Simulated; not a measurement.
# A computed series for ZnCu2SnS4: response to strain

Start from ZnCu2SnS4 (space group I-4, No. 82).

```
ZnCu2SnS4
1.0
   -2.68686     2.68686     5.37741
    2.68686    -2.68686     5.37741
    2.68686     2.68686    -5.37741
Cu Zn Sn S
2 1 1 4
Direct
  0.00000   0.00000   0.00000
  0.75000   0.25000   0.50000
  0.25000   0.75000   0.50000
  0.50000   0.50000   0.00000
  0.37036   0.89854   0.00905
  0.10146   0.11050   0.47182
  0.88950   0.36131   0.99095
  0.63869   0.62964   0.52818
```

Strains are applied to the cell and any free atomic positions relax.

Method: PBEsol/PAW, spin-orbit coupling left out.

Notes on the quantities. energy relative to the base: free energy F; pressure: mean of the normal stresses, compression positive.

```json
[
 {"variant": "base", "energy relative to the base": "0 meV/atom", "shortest interatomic distance": "4.292 bohr", "pressure": "0.0 GPa"},
 {"variant": "isotropic strain +0.75 %", "energy relative to the base": "+2.4 meV/atom", "shortest interatomic distance": "4.326 bohr", "pressure": "-1.7 GPa"},
 {"variant": "isotropic strain +1.50 %", "energy relative to the base": "+9.3 meV/atom", "shortest interatomic distance": "4.361 bohr", "pressure": "-3.2 GPa"},
 {"variant": "isotropic strain +2.25 %", "energy relative to the base": "+20 meV/atom", "shortest interatomic distance": "4.395 bohr", "pressure": "(withheld)"},
 {"variant": "isotropic strain +3.00 %", "energy relative to the base": "(withheld)", "shortest interatomic distance": "4.430 bohr", "pressure": "-5.7 GPa"}
]
```

Complete the table.


- isotropic strain +2.25 %, pressure: -4.5 GPa
- isotropic strain +3.00 %, energy relative to the base: +35 meV/atom

Whether these cells are dynamically stable was not tested. The final runs are not spin-polarised.
